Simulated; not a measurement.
The reference is CdIn$_{2}$Te$_{4}$ (space group I-4, No. 82; a = 6.234 Å, c = 12.420 Å).

The values are results of PBEsol, PAW, 420 eV (without spin-orbit coupling), not measurements.

For the base:

The valence-band top at Γ is 0.00, 0.00, -0.21 eV.

Now apply this change: an isotropic linear strain of −1.50 %, atoms relaxed at fixed cell.

Task: Estimate the effect on the valence-band top at Γ and mean gap deformation potential ΔEg/Δln V.

Result: The valence-band top at Γ (three highest levels, from the VBM) becomes 0.00, 0.00, -0.29 eV (base: 0.00, 0.00, -0.21 eV); the mean gap deformation potential ΔEg/Δln V comes out as +0.6 eV.

Spin-orbit coupling, missing from the scalar runs, can matter with Te. No phonon test of stability was made.
